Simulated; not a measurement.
```xyz
12
Lattice="2.6140 0.0000 0.0000 -1.3070 2.2638 0.0000 0.0000 0.0000 28.0847" Properties=species:S:1:pos:R:3 pbc="T T T"
V      0.0000     0.0000     0.0000
V      0.0000     1.5092     2.3378
V      0.0000     0.0000     4.6787
V      0.0000     1.5092     7.0212
V      0.0000     0.0000     9.3637
V      0.0000     1.5092    11.7045
V      0.0000     0.0000    14.0424
V      0.0000     3.0184    16.3802
V      0.0000     0.0000    18.7210
V      0.0000     3.0184    21.0635
V      0.0000     0.0000    23.4061
V      0.0000     3.0184    25.7469
```

All values below come from PBE (plane waves to 420 eV, PAW). Spin–orbit coupling is left out; the runs are not spin-polarised. Its k-point mesh 27×27×4, Fermi–Dirac width 0.1 eV.

### Question
This stack holds a planar fault. Which, and at what energy?

### Answer
2 × I1 fault in 2H of V (in a parent form that need not be the stable one), layers chhhhhchhhhh; about -110 mJ/m² each.
